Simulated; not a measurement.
```
CELL_PARAMETERS angstrom
      0.05741     5.06913     5.11421
      0.00130    -5.16031     5.20469
      5.30540    -5.08537     0.07565
ATOMIC_POSITIONS crystal
  Hf 0.28415 0.95514 0.04335
  Hf 0.76751 0.46444 0.03607
  Hf 0.22069 0.53635 0.96879
  Hf 0.72269 0.01711 0.96502
  Hf 0.73369 0.00242 0.47053
  Y  0.23194 0.49929 0.47701
  Hf 0.73548 0.49494 0.51827
  Hf 0.25178 0.98596 0.53388
  O  0.40427 0.97605 0.35908
  O  0.88981 0.46649 0.36345
  O  0.22898 0.66981 0.64870
  O  0.71720 0.16645 0.62498
  O  0.53178 0.33621 0.12807
  O  0.04346 0.86407 0.12817
  F  0.09956 0.29451 0.85673
  O  0.60382 0.79273 0.86063
  O  0.85080 0.64125 0.72548
  O  0.34689 0.12821 0.74575
  O  0.89847 0.09075 0.28250
  O  0.39927 0.60184 0.25199
  O  0.10179 0.88414 0.77472
  O  0.62997 0.36774 0.78272
  O  0.63523 0.85703 0.23492
  O  0.12276 0.35908 0.21922
```

The mixing enthalpy is taken against the end members in the polar orthorhombic (Pca2_1) type (which need not be the stable form of every end member), relaxed in the same cell and mesh.

Levels used, each named beside its values: PBE (plane waves to 420 eV, PAW); PBE with spin-orbit coupling (plane waves to 420 eV, PAW). Geometries and values that name no level are of the first. Values not marked SOC have no spin–orbit coupling; PBE gaps are too small against experiment. Its k-point mesh 4×4×4, Fermi–Dirac width 0.01 eV.

Question: Give the composition and order of this alloy cell, and its volume, bond lengths, mixing enthalpy and gap.

Answer: A 24-atom cell of (Hf,Y)(O,F)O started in the polar orthorhombic (Pca2_1) structure, site fractions Hf 0.875, Y 0.125, O 0.875, F 0.125, short-range order -0.14 among the nearest mixed sites of the first mixed sublattice (0 is random, a negative value favours unlike neighbours), space group P1 at the end.
| Item | Value |
|---|---|
| volume per atom | 11.73 Å³ |
| Hf–O bonds (within 1.22 times the sum of covalent radii) | 2.164 Å on average, from 2.001 to 2.407 (46) |
| O–Y bonds (within 1.22 times the sum of covalent radii) | 2.311 Å on average, from 2.177 to 2.428 (7) |
| F–Hf bonds (within 1.22 times the sum of covalent radii) | 2.264 Å on average, from 2.162 to 2.317 (3) |
| mixing enthalpy per site of the first mixed sublattice | 95 meV |
| departure of the mean lattice parameter from Vegard's line | under 0.15 %, inside the noise of the relaxations |
| PBE gap over the mesh and listed points off it | 4.31 eV |
| PBE+SOC gap over the mesh and listed points off it | 4.27 eV |
